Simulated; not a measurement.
Structure of alpha quartz, Si interstitial (periodic cell): The frame is taken from a snapshot of dynamics held at 400 K (mean kinetic temperature of the stretch 400 K), run with the CHGNet potential and a short-range wall. The name is that of the starting crystal, which the dynamics can distort; the cell is held at a set size, which can lie a per cent or two off the relaxed lattice, and any defect was built in by hand and is neutral. The stretch lasted under a few ps.

```yaml
crystal:
  lattice:
    - [10.01108, 0.00000, 0.00000]
    - [0.00000, 8.66985, 0.00000]
    - [0.00000, 0.00000, 10.98482]
  atoms:
    - { symbol: Si, position: [0.37856, 0.23748, 0.17152] }
    - { symbol: Si, position: [0.14217, 0.29214, 0.00529] }
    - { symbol: Si, position: [0.21914, 0.00076, 0.32603] }
    - { symbol: O, position: [0.03052, 0.24772, 0.11010] }
    - { symbol: O, position: [0.09118, 0.42791, 0.43353] }
    - { symbol: O, position: [0.30784, 0.08191, 0.21894] }
    - { symbol: O, position: [0.28116, 0.32246, 0.08078] }
    - { symbol: O, position: [0.12384, 0.12418, 0.39532] }
    - { symbol: O, position: [0.40890, 0.34413, 0.29003] }
    - { symbol: Si, position: [0.11581, 0.73939, 0.15792] }
    - { symbol: Si, position: [0.38953, 0.76805, 0.99534] }
    - { symbol: Si, position: [0.48223, 0.49995, 0.33720] }
    - { symbol: O, position: [0.26475, 0.73164, 0.08814] }
    - { symbol: O, position: [0.31383, 0.91043, 0.42542] }
    - { symbol: O, position: [0.08722, 0.57390, 0.21952] }
    - { symbol: O, position: [0.01749, 0.78201, 0.05549] }
    - { symbol: O, position: [0.38561, 0.61823, 0.39841] }
    - { symbol: O, position: [0.13270, 0.86973, 0.26848] }
    - { symbol: Si, position: [0.38264, 0.24075, 0.65993] }
    - { symbol: Si, position: [0.13025, 0.25780, 0.49834] }
    - { symbol: Si, position: [0.25961, 0.99965, 0.82979] }
    - { symbol: O, position: [0.03064, 0.18835, 0.60613] }
    - { symbol: O, position: [0.09825, 0.42937, 0.92319] }
    - { symbol: O, position: [0.32356, 0.07020, 0.70760] }
    - { symbol: O, position: [0.28270, 0.29149, 0.55260] }
    - { symbol: O, position: [0.16357, 0.14484, 0.89895] }
    - { symbol: O, position: [0.39371, 0.33767, 0.78822] }
    - { symbol: Si, position: [0.13408, 0.74806, 0.66972] }
    - { symbol: Si, position: [0.36903, 0.75888, 0.49486] }
    - { symbol: Si, position: [0.48280, 0.48602, 0.83259] }
    - { symbol: O, position: [0.28197, 0.71092, 0.61231] }
    - { symbol: O, position: [0.37926, 0.92144, 0.91255] }
    - { symbol: O, position: [0.06180, 0.59711, 0.72814] }
    - { symbol: O, position: [0.02776, 0.81197, 0.56422] }
    - { symbol: O, position: [0.39626, 0.61335, 0.90791] }
    - { symbol: O, position: [0.15598, 0.86700, 0.78917] }
    - { symbol: Si, position: [0.87735, 0.26538, 0.17995] }
    - { symbol: Si, position: [0.63463, 0.26435, 0.00473] }
    - { symbol: Si, position: [0.74619, 0.02036, 0.34714] }
    - { symbol: O, position: [0.51481, 0.20193, 0.09461] }
    - { symbol: O, position: [0.58708, 0.43845, 0.43735] }
    - { symbol: O, position: [0.83821, 0.10648, 0.24452] }
    - { symbol: O, position: [0.77533, 0.30995, 0.07010] }
    - { symbol: O, position: [0.64505, 0.13786, 0.41533] }
    - { symbol: O, position: [0.87784, 0.39364, 0.28457] }
    - { symbol: Si, position: [0.62312, 0.74632, 0.17527] }
    - { symbol: Si, position: [0.86881, 0.73681, 0.99376] }
    - { symbol: Si, position: [0.99377, 0.51631, 0.33390] }
    - { symbol: O, position: [0.76029, 0.69429, 0.09577] }
    - { symbol: O, position: [0.83914, 0.93960, 0.44736] }
    - { symbol: O, position: [0.58878, 0.57460, 0.23947] }
    - { symbol: O, position: [0.51826, 0.80970, 0.07608] }
    - { symbol: O, position: [0.91636, 0.65099, 0.40482] }
    - { symbol: O, position: [0.65644, 0.87866, 0.27319] }
    - { symbol: Si, position: [0.87564, 0.22587, 0.65858] }
    - { symbol: Si, position: [0.63650, 0.28652, 0.50942] }
    - { symbol: Si, position: [0.71784, 0.98402, 0.82221] }
    - { symbol: O, position: [0.53478, 0.21864, 0.61261] }
    - { symbol: O, position: [0.59670, 0.40638, 0.90753] }
    - { symbol: O, position: [0.79864, 0.06327, 0.70802] }
    - { symbol: O, position: [0.78211, 0.31029, 0.56583] }
    - { symbol: O, position: [0.65075, 0.11034, 0.90455] }
    - { symbol: O, position: [0.90177, 0.35278, 0.76319] }
    - { symbol: Si, position: [0.61694, 0.72165, 0.65689] }
    - { symbol: Si, position: [0.87576, 0.77616, 0.51384] }
    - { symbol: Si, position: [0.98434, 0.49474, 0.82866] }
    - { symbol: O, position: [0.76594, 0.71146, 0.60657] }
    - { symbol: O, position: [0.82752, 0.89089, 0.91581] }
    - { symbol: O, position: [0.55866, 0.57335, 0.71559] }
    - { symbol: O, position: [0.51757, 0.81760, 0.54966] }
    - { symbol: O, position: [0.86754, 0.59486, 0.89682] }
    - { symbol: O, position: [0.62747, 0.84269, 0.77439] }
    - { symbol: Si, position: [0.98435, 0.06910, 0.91765] }
```

Computed with PBE, scalar-relativistic without spin-orbit coupling (plane waves to 420 eV, PAW). Sampling: a 2×2×2 Γ-centred mesh; Fermi-Dirac width 0.01 eV; collinear spin, started from moments on atoms next to the defect (it ended at a net 2.0 μB; no other start was tried, so the spin state can be metastable).

Problem. What static pressure (without the ions' kinetic part) does the frame have on this sampling and cutoff?

Solution. 0.68 GPa

Problem. Predict the force on each atom.

Solution. 
| atom | Fx | Fy | Fz |
|---|---|---|---|
| Si1 | 1.02 | -0.42 | 0.74 |
| Si2 | -0.08 | -2.28 | 1.46 |
| Si3 | 1.21 | 0.38 | 0.87 |
| O4 | -0.68 | 0.82 | 1.60 |
| O5 | -0.11 | -1.08 | 0.34 |
| O6 | 0.22 | -0.42 | 0.32 |
| O7 | -1.52 | 0.90 | -1.84 |
| O8 | 0.61 | 0.13 | -0.31 |
| O9 | -0.25 | 0.47 | -0.42 |
| Si10 | 4.08 | 0.74 | 1.44 |
| Si11 | -1.43 | -0.91 | 0.47 |
| Si12 | 2.02 | -1.27 | -1.07 |
| O13 | -0.22 | 0.14 | 0.18 |
| O14 | -0.06 | 0.40 | -0.07 |
| O15 | -0.58 | -0.38 | 0.75 |
| O16 | -3.54 | -0.27 | -2.22 |
| O17 | -1.54 | 1.11 | 0.55 |
| O18 | -1.91 | -2.10 | -1.95 |
| Si19 | -0.09 | -1.91 | 1.35 |
| Si20 | -0.53 | 0.97 | 0.17 |
| Si21 | -0.12 | 0.66 | 0.47 |
| O22 | -0.69 | 0.92 | -0.68 |
| O23 | -0.64 | 2.25 | -1.20 |
| O24 | 0.64 | 1.05 | -0.39 |
| O25 | -0.80 | 0.32 | -0.36 |
| O26 | 2.72 | -0.02 | 0.47 |
| O27 | -0.83 | 1.07 | -0.92 |
| Si28 | -1.00 | 0.78 | 0.56 |
| Si29 | 1.79 | 1.74 | 0.10 |
| Si30 | -0.61 | 0.95 | -1.08 |
| O31 | -1.19 | -0.39 | 0.25 |
| O32 | -1.43 | 1.06 | -0.46 |
| O33 | 0.45 | -0.10 | -0.27 |
| O34 | 0.62 | -0.22 | 1.68 |
| O35 | 0.48 | -0.01 | -0.02 |
| O36 | -0.24 | -1.16 | -1.33 |
| Si37 | 2.11 | -0.45 | -2.06 |
| Si38 | -0.01 | -1.54 | -2.51 |
| Si39 | -1.38 | -1.04 | -1.32 |
| O40 | 0.83 | 0.57 | -0.04 |
| O41 | 0.70 | -0.48 | 1.70 |
| O42 | -0.48 | -1.08 | 0.43 |
| O43 | -1.22 | -0.09 | -0.06 |
| O44 | 0.12 | 0.21 | -0.61 |
| O45 | 0.84 | 1.24 | 0.43 |
| Si46 | 2.01 | -1.54 | -0.24 |
| Si47 | 0.04 | 1.03 | -0.16 |
| Si48 | -0.13 | -1.13 | 0.73 |
| O49 | -0.81 | 0.47 | 1.06 |
| O50 | -0.06 | -0.68 | 0.45 |
| O51 | -1.07 | 1.48 | -0.77 |
| O52 | 0.33 | -0.44 | 0.45 |
| O53 | -1.02 | 0.49 | 0.25 |
| O54 | 0.73 | 1.38 | 1.01 |
| Si55 | 2.38 | -2.37 | 2.68 |
| Si56 | -0.85 | -1.55 | -1.16 |
| Si57 | 1.88 | -0.77 | 0.13 |
| O58 | -0.23 | 0.73 | -0.17 |
| O59 | 1.69 | -1.19 | 2.77 |
| O60 | 0.20 | 0.94 | -1.00 |
| O61 | -0.62 | 1.15 | -1.44 |
| O62 | -1.04 | 2.34 | 2.07 |
| O63 | 0.45 | 1.45 | 0.90 |
| Si64 | -1.54 | 4.65 | -0.43 |
| Si65 | 2.41 | 0.17 | -1.93 |
| Si66 | -0.89 | -1.12 | -0.45 |
| O67 | 0.95 | -0.64 | -0.64 |
| O68 | -0.92 | -0.19 | -0.24 |
| O69 | -1.37 | -2.65 | 0.68 |
| O70 | 0.59 | -2.42 | 1.06 |
| O71 | 1.13 | -0.22 | 0.19 |
| O72 | -0.56 | -0.04 | -0.66 |
| Si73 | -0.98 | -0.59 | -0.34 |
(forces in eV/Å)
